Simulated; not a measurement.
A run: ZrSe2 with a change (uniaxial strain ε_zz = +2.50 %); the program, PBEsol-D3(BJ), PAW, cutoff 420 eV, scalar-relativistic without spin-orbit coupling.

Input:

Input:
```yaml
crystal:
  lattice:
    - [3.6598176786, 0, 0]
    - [-1.8299088393, 3.1694950828, 0]
    - [0, 0, 5.9872722171]
  atoms:
    - { symbol: Zr, position: [0, 0, 0] }
    - { symbol: Se, position: [0.3333333333, 0.6666666667, 0.2753482735] }
    - { symbol: Se, position: [0.6666666667, 0.3333333333, 0.7246517265] }
basis: { ecutwfc: 420, ecutrho_ratio: 4, xc_grid: 2, fft_grid_basis: typed }
kpoints: { mp_grid: { grid: [18, 18, 10] } }
hamiltonian:
  xc: pbesol
  dispersion: d3bj
  pseudopotentials: { kind: paw }
scf: { occupations: { method: fermi_dirac, width: 0.1 }, convergence: { dr2_threshold: 0.0000000003 } }
relax: { f_tol: 0.005, max_steps: 50 }
output: { forces: true, stress: true }
checkpoint: { write: state.ck, write_every: 1000 }
```

Output (explanatory and most iteration lines left out):

```
Relaxation: its limit of steps is 50 (relax.max_steps)
Pseudopotential: Zr, paw, valence charge 12
Pseudopotential: Se, paw, valence charge 16
Crystal: 3 atoms, lattice volume = 69.451 Å³
Basis set: ecut = 420 eV, 1353 PW (Γ), exchange–correlation on 50×50×90 points (8 copies of the dense FFT grid, shifted against one another)
Bands: 27, of which v1, the nominal top of the filled ones, is band 22 counted from 1 (21 counted from 0)
Symmetry: 12 space group operations
Space group: P-3m1 (ITA 164), of the structure as read, at distance tolerance 4.1e-5 Å
k-points: 330 of 3240
Functional: x = pbesol(κ = 0.804, μ = 0.12345679012345678), c = pbesol(β = 0.046)
SCF iter   1: F=—  HF=-14982.260506 eV  |F-HF|=—  |Δ(HF+E_count)|=         —  Δρ=2.50e-3  dr2=4.83e-3  ethr=1.77e-3  ⟨swp⟩=5.2  Hψ=33480  notcnv=0
SCF iter   2: F=—  HF=-14982.260635 eV  |F-HF|=—  |Δ(HF+E_count)|=   1.29e-4  Δρ=1.43e-3  dr2=2.33e-3  ethr=1.10e-5  ⟨swp⟩=2.0  Hψ=18626  notcnv=0
SCF 1 converged in 8 iterations: F = -14982.259348 eV  dr2 = 1.49e-11
relax step   1: F+E_penalty+E_count = -14982.25934803 eV  Δ(F+E_penalty+E_count) = +0.000e0 eV  max|allowed force component| = 3.522e-1 eV/Å  Δτ_max = 0.0000 Å  (8 SCF iters, accepted)
Crystal: 3 atoms, lattice volume = 69.451 Å³
SCF iter   1: F=—  HF=-14982.216857 eV  |F-HF|=—  |Δ(HF+E_count)|=         —  Δρ=7.37e-3  dr2=3.21e-2  ethr=8.51e-5  ⟨swp⟩=1.0  Hψ=33665  notcnv=0
SCF iter   2: F=—  HF=-14982.208556 eV  |F-HF|=—  |Δ(HF+E_count)|=   8.30e-3  Δρ=3.85e-3  dr2=1.02e-2  ethr=7.29e-5  ⟨swp⟩=1.8  Hψ=9854  notcnv=0
SCF 2 converged in 10 iterations: F = -14982.205730 eV  dr2 = 1.39e-10
relax step   2: F+E_penalty+E_count = -14982.20572957 eV  Δ(F+E_penalty+E_count) = +5.362e-2 eV  max|allowed force component| = 8.758e-1 eV/Å  Δτ_max = 0.1064 Å  (10 SCF iters, rejected (line search))
Crystal: 3 atoms, lattice volume = 69.451 Å³
SCF iter   1: F=—  HF=-14982.276889 eV  |F-HF|=—  |Δ(HF+E_count)|=         —  Δρ=5.69e-3  dr2=1.76e-2  ethr=4.32e-4  ⟨swp⟩=4.0  Hψ=23395  notcnv=0
SCF iter   2: F=—  HF=-14982.271765 eV  |F-HF|=—  |Δ(HF+E_count)|=   5.12e-3  Δρ=2.99e-3  dr2=6.70e-3  ethr=4.00e-5  ⟨swp⟩=1.1  Hψ=11614  notcnv=0
SCF 3 converged in 10 iterations: F = -14982.269965 eV  dr2 = 1.80e-10
relax step   3: F+E_penalty+E_count = -14982.26996521 eV  Δ(F+E_penalty+E_count) = -1.062e-2 eV  max|allowed force component| = 7.916e-2 eV/Å  Δτ_max = 0.0246 Å  (10 SCF iters, accepted)
Crystal: 3 atoms, lattice volume = 69.451 Å³
SCF iter   1: F=—  HF=-14982.270573 eV  |F-HF|=—  |Δ(HF+E_count)|=         —  Δρ=4.90e-4  dr2=1.51e-4  ethr=2.86e-6  ⟨swp⟩=2.1  Hψ=18368  notcnv=0
SCF iter   2: F=—  HF=-14982.270536 eV  |F-HF|=—  |Δ(HF+E_count)|=   3.70e-5  Δρ=2.53e-4  dr2=4.53e-5  ethr=3.43e-7  ⟨swp⟩=1.0  Hψ=11552  notcnv=0
SCF 4 converged in 8 iterations: F = -14982.270521 eV  dr2 = 1.97e-10
relax step   4: F+E_penalty+E_count = -14982.27052108 eV  Δ(F+E_penalty+E_count) = -5.559e-4 eV  max|allowed force component| = 1.063e-3 eV/Å  Δτ_max = 0.0069 Å  (8 SCF iters, accepted)
SCF converged after 8 iterations
Free energy (F): -14982.270521 eV
Internal energy: -14982.255938 eV  (E = F + TS)
E sigma→0 (E₀):  -14982.263229 eV
Entropy (-TS):   -0.014583 eV (-4.861 meV/atom)
Fermi energy:    10.272745 eV
  E_disp       = -1.207455  (pairwise vdW)
--- Forces (eV/Å), atoms counted from 1 ---
  atom   1  Zr     0.00000000    -0.00000000     0.00000000
  atom   2  Se    -0.00000000    -0.00000000    -0.00106330
  atom   3  Se    -0.00000000     0.00000000     0.00106330
--- Stress (GPa, compression-positive) ---
       -0.309953      -0.000000      -0.000000
        0.000000      -0.309953       0.000000
        0.000000       0.000000      -1.677966
  P = ⅓ Tr σ = -0.7660 GPa (-7.660 kbar)
--- Relaxed structure (4 steps of the walk, 3 accepted, 0 SCFs on fresh bases) ---
  atoms:
    - { symbol: Zr, position: [-7.006120351156495e-100, -5.128836060988863e-100, 0.0] }
    - { symbol: Se, position: [0.33333333333333337, 0.6666666666666667, 0.270091593437195] }
    - { symbol: Se, position: [0.6666666666666667, 0.33333333333333337, 0.7299084065628051] }
```

No phonon test of stability was made. The final runs are not spin-polarised. The cell was made from ZrSe₂ in the CdI2 type structure (space group P-3m1, No. 164; layered, stacked along the Cartesian z axis) by this change: uniaxial strain ε_zz = +2.50 %.
